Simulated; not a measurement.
A relaxation of the atoms of ZnCu2SnS4 (I-42m, lowered to Fmm2 at the start by moving the Zn atom; 8 atoms in the cell) with the program.

Level of theory: LDA (PW92), default PAW files made with PBE (plane waves).

The change in words: one atom moved by 0.15 angstrom; relax: default → atoms; relax.f_tol: default → 0.001 eV/Å. Reference geometry:
```
CELL_PARAMETERS angstrom
     -2.68500     2.68500     5.36861
      2.68500    -2.68500     5.36861
      2.68500     2.68500    -5.36861
ATOMIC_POSITIONS crystal
  Zn 0.00000 0.00000 0.00000
  Cu 0.25000 0.75000 0.50000
  Cu 0.75000 0.25000 0.50000
  Sn 0.50000 0.50000 0.00000
  S  0.89122 0.37530 0.00000
  S  0.62470 0.62470 0.51592
  S  0.37530 0.89122 0.00000
  S  0.10878 0.10878 0.48408
```

Reference input (self-consistent single point, DFT, LDA (PW92), plane waves, default PAW files made with PBE): basis.ecutwfc = 420 eV; kpoints.mp_grid.grid = 6 6 6; hamiltonian.xc = lda; hamiltonian.pseudopotentials = {kind: paw} (the program's default PAW files); scf.occupations.method = fermi_dirac; scf.occupations.width = 0.1 eV. This run's input differs from it in these lines:

```diff
@@ -6,3 +6,3 @@
   atoms:
-    - { symbol: Zn, position_ang: [0.000000, 0.000000, 0.000000] }
+    - { symbol: Zn, position_ang: [-0.000000, 0.000000, 0.149999] }
     - { symbol: Cu, position_ang: [2.684998, 0.000000, 2.684306] }
@@ -23,2 +23,4 @@
   occupations: { method: fermi_dirac, width: 0.1 }
+relax:
+  f_tol: 0.001
 output:
```

The program printed (abridged):

```
   [... SCF lines of the steps left out ...]
relax step   1: F+E_penalty+E_count = -25719.10832481 eV  Δ(F+E_penalty+E_count) = +0.000e0 eV  max|allowed force component| = 1.066e0 eV/Å  Δτ_max = 0.0000 Å  (8 SCF iters, dr2 threshold 1.00e-7 eV, accepted)
relax step   2: F+E_penalty+E_count = -25719.16995949 eV  Δ(F+E_penalty+E_count) = -6.163e-2 eV  max|allowed force component| = 6.123e-1 eV/Å  Δτ_max = 0.0306 Å  (6 SCF iters, dr2 threshold 7.10e-5 eV, accepted)
   [... lines left out ...]
relax step   6: F+E_penalty+E_count = -25719.20238834 eV  Δ(F+E_penalty+E_count) = -2.987e-6 eV  max|allowed force component| = 4.523e-3 eV/Å  Δτ_max = 0.0013 Å  (7 SCF iters, accepted)
relax step   7: F+E_penalty+E_count = -25719.20239437 eV  Δ(F+E_penalty+E_count) = -6.033e-6 eV  max|allowed force component| = 6.959e-5 eV/Å  Δτ_max = 0.0005 Å  (5 SCF iters, dr2 threshold 1.81e-8 eV, accepted)
relax step   8: F+E_penalty+E_count = -25719.20239437 eV  Δ(F+E_penalty+E_count) = -1.353e-9 eV  max|allowed force component| = 7.462e-5 eV/Å  Δτ_max = 0.0000 Å  (4 SCF iters, accepted)
the relaxation is at rest under the 4 symmetry operations that the run kept from its start: a minimum is not shown …
Stability not checked: this state was not tested for a lower state beside it, because too few of the mixer's solves of this state at the end of the SCF gave a …
Free energy (F): -25719.202394 eV
Internal energy: -25719.192256 eV  (E = F + TS)
E sigma→0 (E₀):  -25719.197325 eV
Entropy (-TS):   -0.010139 eV (-1.267 meV/atom)
Fermi energy:    8.465609 eV
--- Forces (eV/Å), atoms counted from 1 ---
  atom   1  Zn     0.00000000    -0.00000000     0.00003441
   [... lines left out ...]
    - { symbol: Sn, position: [0.5017458926420827, 0.5017458926420827, 5.648265186800078e-19] }
    - { symbol: S, position: [0.8967197693118747, 0.3771657410541134, 0.0] }
    - { symbol: S, position: [0.6263275510829238, 0.6263275510829238, 0.5195560824440377] }
    - { symbol: S, position: [0.3771657410541134, 0.8967197693118747, 0.0] }
    - { symbol: S, position: [0.10677146863888604, 0.10677146863888604, 0.480443917555962] }
```

The run converged. 

Summary of the result:
* **Free energy E − TS (on the zero of these files)**: -25719.2024 eV
* **Fermi level (on the code's own zero)**: 8.47 eV
* **Pressure**: -2.34 GPa
* **Relaxation steps**: 8

The starting cell comes from a database of computed structures (which also holds hypothetical and non-ambient phases and stackings), without a prior relaxation at this level. Its lattice was rescaled by up to half a per cent. For this run, on top of that: one atom moved by 0.15 angstrom. Spin polarisation is off. The relaxation keeps the symmetry of its start, so its end need not be a minimum. The program's pressure includes its estimate of the finite-basis (Pulay) stress. The run gives no clean gap (levels at the Fermi energy touch, overlap or are partly filled at this smearing), which alone does not show that the compound is a metal.

Cost on one core of a shared machine: roughly 7 min.

Keys are those of the program.
